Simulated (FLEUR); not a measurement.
FLEUR run on Cs₂O (R-3m, 3 atoms in the cell): self-consistent single point.

Method: PBEsol, all-electron FLAPW (FLEUR), scalar-relativistic valence run with FLEUR.

The change in words: lattice scaled by 0.98. Reference geometry:
```
Cs2O
1.0
    2.09897     1.21184     6.69800
   -2.09897     1.21184     6.69800
    0.00000    -2.42368     6.69800
Cs O
2 1
Direct
  0.25788   0.25788   0.25788
  0.74212   0.74212   0.74212
  0.00000   0.00000   0.00000
```

Reference input (self-consistent single point, DFT, PBEsol, all-electron FLAPW (FLEUR), scalar-relativistic valence): Kmax = 4.4 1/bohr; GmaxXC = 13.2 1/bohr; xcFunctional = PBEs; jspins = 1; l_soc = F; mode = hist; fermiSmearingEnergy = 0.0001 Htr; mesh (inpgen div1-3) = 8 8 8; inpgen gamma flag = true; Gmax = 13.2 1/bohr; numbands = 0; maxIterBroyd = 40. This run's input differs from it in these lines:

```diff
@@ -3,5 +3,5 @@
 &input film=f /
-2.0989649933 1.2118380039 6.6979970000
--2.0989649933 1.2118380039 6.6979970000
--0.0000000000 -2.4236760078 6.6979970000
+2.0569856356 1.1876012104 6.5640370000
+-2.0569856356 1.1876012104 6.5640370000
+0.0000000000 -2.3752024208 6.5640370000
 1.8897261246
@@ -45,5 +45,5 @@
          <bravaisMatrix>
-            <row-1>    3.9664689824598738     2.2900419347529466    12.6573799133924254</row-1>
-            <row-2>   -3.9664689824598738     2.2900419347529466    12.6573799133924254</row-2>
-            <row-3>    0.0000000000000000    -4.5800838695058932    12.6573799133924254</row-3>
+            <row-1>    3.8871394935202552     2.2442410328994611    12.4042322017410100</row-1>
+            <row-2>   -3.8871394935202552     2.2442410328994611    12.4042322017410100</row-2>
+            <row-3>    0.0000000000000000    -4.4884820657989222    12.4042322017410100</row-3>
          </bravaisMatrix>
```

Output (repeated stretches shortened):

```
 Iteration:     1   Distance:      16.60264759 me/bohr^3
 Iteration:     2   Distance:      13.62754568 me/bohr^3
 Iteration:     3   Distance:       5.30079356 me/bohr^3
 Iteration:     4   Distance:       9.93193284 me/bohr^3
 Iteration:     5   Distance:       2.13705893 me/bohr^3
   [... 10 lines left out ...]
 Iteration:    16   Distance:       0.00025670 me/bohr^3
 Iteration:    17   Distance:       0.00002182 me/bohr^3
 Iteration:    18   Distance:       0.00002569 me/bohr^3
 Iteration:    19   Distance:       0.00000116 me/bohr^3
 Reset of history
 Run finished successfully
 Stop message:
   Structural relaxation: new displacements generated

[file out, last iteration]
             iter=     20
[...]
          total density-effective poten   -2.6243767887E+04
          total charge density-energy d   -3.8757545844E+02
 Updated energy parameters for spin:           1
[...]
 fermi energy and band-weighting factors:
    0.419867    0.454314    0.454314

[...]
FERMIE:
          first approx. to ef    (T=0)  :   0.222333 htr   (energy of the highest occ. eigenvalue)
          number of occ. states  (T=0)  :        780
          first approx. to seigv (T=0)  :  -2.525635 htr
          sum of weights of occ. states :  12.000000
          sum of semicore charge        :   0.000000 e
FERHIS:  Fermi-Energy by histogram:
          bandgap                     :   0.041300 htr
   [... lines left out ...]
          charge neutrality (T=0)     :   0.000000    (zero if the highest occ. eigenvalue is "entirely" occupied)
 Direct bandgap for spin            1 :    6.5864450059386626E-002  Htr
 ---->    free energy=                    -15649.3922157086 htr
   [... lines left out ...]
      extrapolation for T->0
 ---->    total electron energy=          -15649.3922157086 htr
 ***** TOTAL FORCES ON ATOMS *****
 TOTAL FORCE FOR ATOM TYPE=  1  X=  0.000   Y=  0.000   Z=  9.596
                       FX_TOT= 0.000000 FY_TOT= 0.000000 FZ_TOT=-0.001142
 TOTAL FORCE FOR ATOM TYPE=  2  X=  0.000   Y=  0.000   Z=  0.000
                       FX_TOT= 0.000000 FY_TOT= 0.000000 FZ_TOT= 0.000000
```

The run converged in 19 iterations. FLEUR gives forces in its relaxation mode, with a further iteration, so its stop message speaks of a relaxation. Against the reference run the free energy falls by 3.1 meV/atom and the gap on the mesh goes from 0.939 to 1.124 eV.

The starting cell comes from a database of computed structures (which also holds hypothetical and non-ambient phases and stackings), without a prior relaxation at this level. For this run, on top of that: lattice scaled by 0.98. Values depend on the basis (sphere radii, cutoffs, local orbitals), which need not be converged.

Cost on one core of a shared machine: roughly 5 min.
